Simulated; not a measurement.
Cubic perovskite RbCdF3, treated with PBEsol (plane waves, PAW).

Run with plane-wave cutoff 500 eV, 10×10×10 k mesh, Fermi–Dirac smearing 0.05 eV, scalar-relativistic PAW data made under PBE.

Cell (relaxed at this level):

```cif
data_CdF3Rb
_chemical_formula_sum 'Rb1 Cd1 F3'
_space_group_name_H-M_alt 'P 1'
_space_group_IT_number 1
_cell_length_a 4.41082
_cell_length_b 4.41082
_cell_length_c 4.41082
_cell_angle_alpha 90.000
_cell_angle_beta 90.000
_cell_angle_gamma 90.000
loop_
_space_group_symop_operation_xyz
  'x, y, z'
loop_
_atom_site_label
_atom_site_type_symbol
_atom_site_fract_x
_atom_site_fract_y
_atom_site_fract_z
_atom_site_occupancy
Rb1 Rb 0.00000 0.00000 0.00000 1
Cd1 Cd 0.50000 0.50000 0.50000 1
F1 F 0.50000 0.00000 0.50000 1
F2 F 0.00000 0.50000 0.50000 1
F3 F 0.50000 0.50000 0.00000 1
```

Give the computed band gap.


* **band gap**: 3.05 eV (on the SCF k mesh)

Note: the relaxation could not lower the start's symmetry, so the cell can be a saddle point above a distorted one.

Spin–orbit coupling is not included.

Computed values are for the static lattice.

Cost on a shared machine: roughly 60 core-seconds.
